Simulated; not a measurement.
wurtzite CdS, (0001) cell, strained to ZnS (held in plane at the lattice of ZnS): strain -8.37 and -8.37 % in plane, +7.21 % along the normal after relaxing.

```
CELL_PARAMETERS angstrom
      3.84492     0.00000     0.00000
     -1.92246     3.32980     0.00000
      0.00000     0.00000     7.32149
ATOMIC_POSITIONS crystal
  Cd 0.33333 0.66667 0.01700
  S  0.33333 0.66667 0.35900
  Cd 0.66667 0.33333 0.51700
  S  0.66667 0.33333 0.85900
```

Levels used, each named beside its values: PBE (plane waves to 420 eV, PAW); r2SCAN (plane waves to 500 eV, PAW); PBE with spin-orbit coupling (plane waves to 420 eV, PAW); HSE06 (plane waves to 420 eV, PAW); HSE06 with spin-orbit coupling (plane waves to 420 eV, PAW). Geometries and values that name no level are of the first. Values not marked SOC have no spin–orbit coupling; PBE gaps are too small against experiment. Its k-point mesh 9×9×4, Fermi–Dirac width 0.01 eV. HSE06 ran on meshes of its own (6×6×3); its edges and gaps are taken over the mesh and over extra points off it, mostly where PBE has its edges.

All levels ran on one geometry.

```
level       mesh  gap (eV)  valence edge over the mean potential (eV)  conduction edge (eV)
---------  -----  --------  -----------------------------------------  --------------------
PBE        9×9×4      0.63                                       2.04                  2.67
r2SCAN     9×9×4      1.06                                       1.79                  2.85
HSE06      6×6×3         ?                                          ?                     ?
PBE+SOC    9×9×4      0.61                                       2.07                  2.67
HSE06+SOC  6×6×3         ?                                          ?                     ?
```

Problem. What belongs in the gaps?

Solution. 
- HSE06, gap (eV): 1.61
- HSE06, valence edge over the mean potential (eV): 1.41
- HSE06, conduction edge (eV): 3.02
- HSE06+SOC, gap (eV): 1.58
- HSE06+SOC, valence edge over the mean potential (eV): 1.43
- HSE06+SOC, conduction edge (eV): 3.02
